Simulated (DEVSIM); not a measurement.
Device: TiN/Al2O3/p-Ge capacitor, at 300 K.

| layer (left to right) | material | thickness (nm) | Na (cm⁻³) |
|---|---|---|---|
| 1 | Al2O3 | 6.00 | - |
| 2 | Ge | 7700 | 5.9e15 |

Metal gate on the left, work function 4.7 eV. Fixed charge at the semiconductor interface 3.5e11 cm⁻² (in units of +e); interface traps 2e12 cm⁻² eV⁻¹, uniform in energy, neutral level at 0.3 of the gap above the valence band.

Constants are typed, rounded textbook-type inputs, not results; the design itself was drawn at random and stands for no fabricated device. Values at 300 K.

| parameter | Al2O3 | Ge |
|---|---|---|
| gap (eV) | 6.8 | 0.664 |
| affinity (eV) | 1.35 | 4 |
| permittivity | 9 | 16 |
| Nc (cm⁻³) | - | 1.04e19 |
| Nv (cm⁻³) | - | 6e18 |

DEVSIM, 1D Poisson equation in equilibrium, Boltzmann statistics, complete ionisation; no quantum confinement or tunnelling. Metal contacts follow the ideal Schottky-Mott rule: no Fermi-level pinning, no interface dipoles.

Q: Tabulate band edges, carrier densities and field at 0.4 V on the gate.

A: Energies count from the Fermi level of the right contact; mesh points crowd at the junctions.

| x (μm) | Ec (eV) | Ev (eV) | n (cm⁻³) | p (cm⁻³) | field (V/cm) |
|---|---|---|---|---|---|
| 0.000 | 2.950 | -3.850 | < 1e2 | < 1e2 | 17000 |
| 0.001293 | 2.952 | -3.848 | < 1e2 | < 1e2 | 17000 |
| 0.003388 | 2.956 | -3.844 | < 1e2 | < 1e2 | 17000 |
| 0.005209 | 2.959 | -3.841 | < 1e2 | < 1e2 | 17000 |
| 0.006835 | 0.311 | -0.353 | 6.1e13 | 7.1e12 | 14000 |
| 0.009496 | 0.315 | -0.349 | 5.3e13 | 8.2e12 | 14000 |
| 0.01571 | 0.324 | -0.340 | 3.8e13 | 1.1e13 | 13000 |
| 0.03809 | 0.352 | -0.312 | 1.3e13 | 3.4e13 | 12000 |
| 0.08241 | 0.399 | -0.265 | 2.1e12 | 2.1e14 | 9100 |
| 0.1798 | 0.459 | -0.205 | 2.1e11 | 2.1e15 | 3600 |
| 0.4131 | 0.484 | -0.180 | 7.6e10 | 5.7e15 | 120 |
| 1.254 | 0.485 | -0.179 | 7.4e10 | 5.9e15 | ≈ 0 |
| 2.920 | 0.485 | -0.179 | 7.4e10 | 5.9e15 | ≈ 0 |
| 5.468 | 0.485 | -0.179 | 7.4e10 | 5.9e15 | ≈ 0 |
| 6.975 | 0.485 | -0.179 | 7.4e10 | 5.9e15 | ≈ 0 |
| 7.394 | 0.485 | -0.179 | 7.4e10 | 5.9e15 | ≈ 0 |
| 7.573 | 0.485 | -0.179 | 7.4e10 | 5.9e15 | ≈ 0 |
| 7.650 | 0.485 | -0.179 | 7.4e10 | 5.9e15 | ≈ 0 |
| 7.688 | 0.485 | -0.179 | 7.4e10 | 5.9e15 | ≈ 0 |
| 7.699 | 0.485 | -0.179 | 7.4e10 | 5.9e15 | ≈ 0 |
| 7.704 | 0.485 | -0.179 | 7.4e10 | 5.9e15 | ≈ 0 |
| 7.706 | 0.485 | -0.179 | 7.4e10 | 5.9e15 | ≈ 0 |
